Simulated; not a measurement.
Structure of liquid or glassy (it is in mid-quench) IGZO (In8Ga8Zn8O32) (periodic cell): The frame is taken from the quench, at a set temperature of 1035 K (mean kinetic temperature of the ramp that ends there 1376 K), run with the CHGNet potential and a short-range wall. O atoms were pushed apart under 1.9 Å during the dynamics, to hinder bonds among them. The volume is set by the preparation, not predicted. It is a model cell: composition and starting density were chosen by hand, and all elements were melted together. The stretch lasted under a few ps.

```
CELL_PARAMETERS angstrom
      9.13306     0.00000     0.00000
      0.00000     9.13306     0.00000
      0.00000     0.00000     9.13306
ATOMIC_POSITIONS crystal
  In 0.37789 0.43865 0.26179
  In 0.07301 0.25681 0.17539
  In 0.52129 0.72943 0.38184
  In 0.36187 0.14635 0.95080
  In 0.10836 0.84751 0.85009
  In 0.97011 0.13306 0.87462
  In 0.75256 0.28299 0.18679
  In 0.94508 0.36025 0.59748
  Ga 0.47333 0.58549 0.76407
  Ga 0.18374 0.88727 0.20692
  Ga 0.04445 0.00082 0.52035
  Ga 0.65247 0.62330 0.09895
  Ga 0.31344 0.28484 0.63747
  Ga 0.02861 0.59012 0.10570
  Ga 0.66918 0.08018 0.46687
  Ga 0.41270 0.07506 0.32366
  Zn 0.63848 0.27019 0.81880
  Zn 0.83744 0.54547 0.84750
  Zn 0.85734 0.91252 0.23982
  Zn 0.43486 0.93043 0.71749
  Zn 0.81343 0.78466 0.62038
  Zn 0.21644 0.64142 0.60536
  Zn 0.59776 0.44887 0.51831
  Zn 0.67268 0.96168 0.01345
  O  0.17023 0.49051 0.18813
  O  0.44541 0.58608 0.55123
  O  0.88452 0.91029 0.84009
  O  0.03714 0.62920 0.91290
  O  0.46644 0.63195 0.18829
  O  0.07836 0.02841 0.31076
  O  0.69044 0.23726 0.57917
  O  0.08188 0.81847 0.60682
  O  0.32795 0.09548 0.73723
  O  0.57997 0.01619 0.85065
  O  0.68854 0.81837 0.17478
  O  0.84845 0.04700 0.09007
  O  0.63534 0.45687 0.30326
  O  0.30984 0.20405 0.18540
  O  0.39528 0.25663 0.44506
  O  0.62166 0.62294 0.90045
  O  0.03653 0.74852 0.23831
  O  0.61351 0.10917 0.26772
  O  0.34497 0.74949 0.79844
  O  0.56972 0.30424 0.02914
  O  0.16163 0.43840 0.63110
  O  0.93278 0.30224 0.34796
  O  0.85897 0.32784 0.84806
  O  0.83406 0.94034 0.47410
  O  0.24162 0.94088 0.00943
  O  0.07403 0.16383 0.65305
  O  0.14203 0.25843 0.95834
  O  0.80207 0.59526 0.64166
  O  0.51879 0.93288 0.52173
  O  0.45274 0.36638 0.73711
  O  0.84608 0.50862 0.10711
  O  0.36502 0.87628 0.28876
```

These are PBE, scalar-relativistic without spin-orbit coupling (plane waves to 420 eV, PAW) values and carry that method's errors. Sampling: the zone centre alone; Fermi-Dirac width 0.1 eV; no spin polarisation.

Problem. What static pressure (without the ions' kinetic part) does the frame have on this sampling and cutoff?

Solution. -0.02 GPa

Problem. Give the DFT forces beside those of the CHGNet potential, and the mean absolute difference of the components.

Solution. 
```
atom     Fx     Fy     Fz  Fx CHGNet  Fy CHGNet  Fz CHGNet
----  -----  -----  -----  ---------  ---------  ---------
In1    0.43  -2.50  -0.64       0.42      -2.19      -0.52
In2    1.93  -0.01   1.25       1.57       0.01       1.07
In3    0.36   2.39  -0.13       0.30       2.15      -0.09
In4    0.27   0.66   2.28       0.31       0.75       1.91
In5    0.16  -2.24  -0.10       0.18      -1.99      -0.05
In6   -0.53  -0.68  -0.10      -0.55      -0.73       0.15
In7   -1.25   0.92  -0.16      -1.15       0.84      -0.26
In8   -0.44  -0.43  -0.77      -0.42      -0.37      -0.45
Ga9   -0.44   0.12   1.51      -0.30       0.00       1.29
Ga10  -0.58  -0.70  -0.98      -0.42      -0.61      -0.93
Ga11  -0.47   0.50  -0.89      -0.31       0.41      -0.62
Ga12   0.78  -0.63   1.01       0.85      -0.80       1.12
Ga13  -2.84  -1.80  -2.08      -2.59      -1.75      -1.57
Ga14  -0.36   1.62   0.63      -0.22       1.26       0.44
Ga15   0.32  -1.45   0.22      -0.03      -1.32      -0.01
Ga16  -0.36   1.42  -0.32      -0.17       1.00      -0.32
Zn17   0.22  -0.60   0.32       0.12      -0.58       0.42
Zn18   0.45   0.44   1.05       0.37       0.36       0.98
Zn19   2.28  -1.11   1.87       2.24      -1.00       1.71
Zn20   1.26  -1.66  -0.10       0.96      -1.49       0.03
Zn21   1.18   2.58   0.04       1.06       2.83       0.25
Zn22  -0.63   0.22   0.55      -0.56       0.33       0.48
Zn23   1.72  -2.47  -0.68       1.53      -2.25      -0.40
Zn24   0.20  -0.68   0.15       0.43      -0.64       0.17
O25    1.26  -2.32   1.06       1.15      -2.10       1.03
O26   -0.55   1.27  -0.16      -0.44       1.24       0.22
O27    0.53   0.53  -1.06       0.61       0.70      -1.01
O28   -0.02   0.80  -1.39      -0.01       0.74      -1.33
O29   -0.88   0.07  -0.97      -0.73       0.11      -1.08
O30    0.16   0.61   1.19       0.11       0.55       1.06
O31    0.86   2.03   1.15       0.87       1.87       0.97
O32    0.80  -0.30   0.24       0.71      -0.12       0.02
O33   -1.60   2.03  -0.91      -1.38       2.07      -0.81
O34   -0.71   1.34  -0.09      -0.60       1.34       0.09
O35   -1.17  -1.83  -0.07      -1.32      -1.82      -0.27
O36    1.11   3.53  -0.82       1.00       3.28      -0.71
O37   -0.60  -0.16   1.21      -0.63      -0.25       1.02
O38    0.72  -0.40  -0.12       0.79      -0.45       0.09
O39   -0.54   0.11   0.56      -0.42       0.18       0.43
O40    0.40  -0.38  -1.09       0.25      -0.37      -1.01
O41   -0.20   0.89  -0.67      -0.28       1.09      -0.46
O42   -0.21  -0.71   1.51      -0.30      -0.62       1.78
O43   -0.14  -1.20  -1.41      -0.23      -1.50      -1.65
O44    0.10  -0.51  -0.71      -0.14      -0.61      -0.84
O45    0.47   0.48  -0.56       0.42       0.20      -0.43
O46   -0.54  -0.16   0.30      -0.52      -0.08       0.29
O47   -1.20   0.16  -1.60      -1.12       0.19      -1.80
O48   -0.04   0.70   0.27       0.01       0.63       0.27
O49   -0.83   0.10   0.73      -0.77       0.17       0.78
O50   -1.37  -1.15  -1.36      -1.36      -1.03      -1.51
O51   -0.37  -0.57  -0.07      -0.05      -0.65      -0.10
O52   -0.52  -3.18  -0.45      -0.43      -3.41      -0.65
O53    1.15   0.03  -0.93       1.12       0.19      -1.19
O54    2.62   3.00   2.28       2.41       2.85       1.88
O55   -2.09  -0.13  -0.55      -2.10      -0.06      -0.36
O56   -0.24   1.40   0.55      -0.28       1.46       0.51
```
(forces in eV/Å)
Mean absolute difference 0.132 eV/Å against an r.m.s. DFT component of 1.14 eV/Å.
